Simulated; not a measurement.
# Cu: strain along the normal

Cu (fcc, Fm-3m, 11.957 Å³/atom and stress up to 0.01 GPa in the relaxed cell) under an equal strain ε in the (111) plane with the normal axis free, as in a coherent film. PBE in a plane-wave DFT program (PAW, default set), 420 eV, 31×31×31 Γ-centred mesh, Fermi-Dirac smearing 0.10 eV.

Here s stands for strain and y for normal strain.

```
strain (%)  normal strain (%)
----------  -----------------
-1.25                    0.90
-0.83                    0.60
-0.42                    0.31
0.00                     0.00
0.42                    -0.31
0.83                    -0.61
1.25                    -0.91
2.50                        ?
```

**Question.** Fit y against s with a straight line, and predict the withheld value at s = 2.50.

**Answer.** Means: s 0, y -0.003. About the means, the sum of products is -3.5272 and the sum of squares of s is 4.8556; the slope is their ratio. Least squares gives y = -0.003 - 0.7264·s. Residuals (row less fit): -0.005, 0.000, 0.008, 0.003, -0.002, -0.004, 0.001; standard error 0.005 (degrees of freedom: 5). The slope, about -0.73, is the elastic response of the normal axis. At the withheld row, y = -0.003 - 0.7264 × 2.50 = -1.819%. The calculation gives -1.83%, 0.011% below the prediction (0.4 % of the range of y with the withheld row included). The row lies outside the fitted rows, so this is an extrapolation. The scatter of the fitted rows lies at the last printed digit.

In a metal these values are sensitive to mesh and smearing; energies are taken to zero smearing, stresses follow the free energy. Rows are the converged runs of the series near zero and its far end; series whose fitted rows scatter by over a few per cent of the range, as at a crossing or softening among them, aren't shown in this form, nor equations of state whose B0' disagrees with the runs' pressures. Most that stay on the fit to the last digits aren't either.
